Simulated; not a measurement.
A structure of Ni-slab on hBN (a run towards one local minimum of the spacing) (facing atoms over hollows or bridges; layers strained to one cell; started ferromagnetic) off equilibrium:

```xyz
6
Lattice="2.5088 0.0000 0.0000 -1.2544 2.1727 0.0000 0.0000 0.0000 27.1280" Properties=species:S:1:pos:R:3 pbc="T T T"
B      0.0000     1.4485     9.0000
N      1.2544     0.7242     9.0000
Ni     0.0000     0.0000    12.1000
Ni     1.2544     0.7242    14.1092
Ni     0.0000     1.4485    16.1184
Ni     0.0000     0.0000    18.1275
```
Starting moments (μB, in the order of the record's atoms B N Ni Ni Ni Ni): 0.0 0.0 0.7 0.7 0.7 0.7.

The numbers are results of PBE+D3(BJ) (plane waves to 420 eV, PAW), not measurements. Spin–orbit coupling is left out. Its k-point mesh 21×21×1, Fermi–Dirac width 0.05 eV. A dipole correction is on.

Task: What forces act on the atoms (eV/Å, in the order given)?

Result: 
```
atom     Fx     Fy      Fz
----  -----  -----  ------
B1    0.000  0.000   0.163
N2    0.000  0.000  -0.215
Ni3   0.000  0.000   0.225
Ni4   0.000  0.000   0.016
Ni5   0.000  0.000  -0.025
Ni6   0.000  0.000  -0.165
```
